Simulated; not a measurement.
Surface energy of the (110) surface of polar orthorhombic HfO2 (a metastable polymorph) in its 1x1 cell (cut with top plane 3 O, bottom plane 3 O), the three O of a face spread over 0.15 Å in height in the ideal cut, worked from total energies, which count from the potentials' own zero.

The numbers are results of PBE (plane waves to 420 eV, PAW), not measurements.

Slab: 48 atoms, Hf16O32, 13.2 Å thick at the start; k 5x4x1, smearing 0.025 eV, dipole-corrected; all atoms relaxed; held to the start's symmetry, so lower structures may exist; no spin, no spin-orbit, no U.

```
quantity                                                 value
---------------------------------------------  ---------------
slab, Hf16O32                                  -269778.8088 eV
bulk cell, Hf4O8, on the slab's in-plane mesh   -67446.3987 eV
area of one face                                     37.389 Å²
```

Q: What surface energy follows, as the mean over the slab's two faces?

A: the slab holds N = 4 bulk cells, so E(slab) − N·E(bulk) = 6.786 eV. Divided by 2A = 74.78 Å² this is 90.7 meV/Å², and with 1 eV/Å² = 16.02 J/m², γ = 1.45 J/m².
